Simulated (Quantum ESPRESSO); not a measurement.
Input and output of a self-consistent single point for InAs (P1, 2 atoms in the cell) (Quantum ESPRESSO).

Method: PBEsol, GBRV 1.5 ultrasoft (PBESOL) pseudopotentials (plane waves; Quantum ESPRESSO).

```yaml
crystal:
  lattice:
    - [0.00000, 3.05356, 3.05356]
    - [3.05356, 0.00000, 3.05356]
    - [3.05356, 3.05356, 0.00000]
  atoms:
    - { symbol: In, position: [0.75188, 0.75550, 0.74800] }
    - { symbol: As, position: [0.99812, 0.99450, 0.00200] }
```

Reference input (self-consistent single point, DFT, PBE, plane waves, GBRV 1.5 ultrasoft (PBE) pseudopotentials): ecutwfc = 40 Ry; ecutrho = 200 Ry; occupations = smearing; smearing = gauss; degauss = 0.0073499 Ry; potentials = {In: in_pbe_v1.4.uspp.F.UPF, As: as_pbe_v1.uspp.F.UPF}; K_POINTS = automatic 6 6 6 0 0 0; conv_thr = 1e-11 Ry. This run's input differs from it in these lines:

```diff
@@ -22,4 +22,4 @@
 ATOMIC_SPECIES
-In   114.8180  in_pbe_v1.4.uspp.F.UPF
-As    74.9216  as_pbe_v1.uspp.F.UPF
+In   114.8180  in_pbesol_v1.4.uspp.F.UPF
+As    74.9216  as_pbesol_v1.uspp.F.UPF
 CELL_PARAMETERS {angstrom}
```

Output, abridged:

```
     Self-consistent Calculation

     iteration #  1     ecut=    40.00 Ry     beta= 0.70

---- Real-time Memory Report at c_bands before calling an iterative solver
           103 MiB given to the printing process from OS
            55 MiB allocation reported by mallinfo(arena+hblkhd)
------------------

     total energy              =    -171.90628961 Ry
     estimated scf accuracy    <       2.54158149 Ry

     iteration #  2     ecut=    40.00 Ry     beta= 0.70

---- Real-time Memory Report at c_bands before calling an iterative solver
           147 MiB given to the printing process from OS
   [... lines left out ...]

---- Real-time Memory Report at c_bands before calling an iterative solver
           151 MiB given to the printing process from OS
            68 MiB allocation reported by mallinfo(arena+hblkhd)
------------------

     total energy              =    -173.19378634 Ry
     estimated scf accuracy    <          2.9E-11 Ry

     iteration # 11     ecut=    40.00 Ry     beta= 0.70

---- Real-time Memory Report at c_bands before calling an iterative solver
           151 MiB given to the printing process from OS
            68 MiB allocation reported by mallinfo(arena+hblkhd)
------------------
     End of self-consistent calculation

     the Fermi energy is     6.2050 ev

!    total energy              =    -173.19378634 Ry
     estimated scf accuracy    <          2.8E-13 Ry
     smearing contrib. (-TS)   =      -0.00003333 Ry
     internal energy E=F+TS    =    -173.19375301 Ry

     convergence has been achieved in  11 iterations

     Forces acting on atoms (cartesian axes, Ry/au):

     atom    1 type  1   force =    -0.00579334   -0.00062689   -0.01221056
     atom    2 type  2   force =     0.00579334    0.00062689    0.01221056

     Total force =     0.019134     Total SCF correction =     0.000000

          total   stress  (Ry/bohr**3)                   (kbar)     P=       -8.31
  -0.00005594   0.00006305   0.00000232           -8.23        9.28        0.34
   0.00006305  -0.00005525   0.00002989            9.28       -8.13        4.40
   0.00000232   0.00002989  -0.00005830            0.34        4.40       -8.58

   JOB DONE.
```

The run converged in 11 iterations. Against the reference run the pressure goes from 1.77 to -0.83 GPa and the largest force goes from 0.360 to 0.348 eV/Å.

The starting cell comes from a database of computed structures (which also holds hypothetical and non-ambient phases and stackings), without a prior relaxation at this level. Its atoms were displaced at random from the sites of space group no. 216. The run gives no clean gap (levels at the Fermi energy touch, overlap or are partly filled at this smearing), which alone does not show that the compound is a metal.

Cost on one core of a shared machine: roughly 2 min.
